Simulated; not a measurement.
## SrO, response to strain

Take SrO in the rock salt structure (space group Fm-3m, No. 225) as the base.

```yaml
crystal:
  lattice:
    - [0.00000, 2.59746, 2.59746]
    - [2.59746, 0.00000, 2.59746]
    - [2.59746, 2.59746, 0.00000]
  atoms:
    - { symbol: Sr, position: [0.00000, 0.00000, 0.00000] }
    - { symbol: O, position: [0.50000, 0.50000, 0.50000] }
```

Cartesian axes are those of the cell as printed.

Strains are applied to the cell and any free atomic positions relax.

Computed with plane-wave PAW DFT at the PBE level (unnamed code 420 eV), no spin-orbit coupling.

Notes on the quantities. pressure: mean of the normal stresses, compression positive.

| change | gap character | pressure | band gap |
|---|---|---|---|
| base | – | 0.00 GPa | 3.33 eV |
| uniaxial strain ε_zz = −3.00 % | indirect, Γ → M | 2.96 GPa | 3.16 eV |
| uniaxial strain ε_zz = −2.00 % | indirect, Γ → M | … | … |
| uniaxial strain ε_zz = −1.50 % | indirect, Γ → M | 1.37 GPa | 3.25 eV |
| uniaxial strain ε_zz = −1.00 % | indirect, Γ → M | 0.89 GPa | 3.28 eV |
| uniaxial strain ε_zz = +0.50 % | indirect, Γ → X | -0.41 GPa | 3.32 eV |
| uniaxial strain ε_zz = +1.50 % | indirect, Γ → X | -1.17 GPa | 3.30 eV |
| uniaxial strain ε_zz = +2.00 % | indirect, Γ → X | -1.53 GPa | 3.29 eV |
| uniaxial strain ε_zz = +2.50 % | indirect, Γ → X | -1.87 GPa | 3.29 eV |
| uniaxial strain ε_zz = +3.00 % | indirect, Γ → X | -2.19 GPa | 3.28 eV |

Problem. Complete the table.

Solution. 
- uniaxial strain ε_zz = −2.00 %, pressure: 1.88 GPa
- uniaxial strain ε_zz = −2.00 %, band gap: 3.22 eV

Stability against distortions was not tested. k-point labels follow each cell's own Brillouin zone.
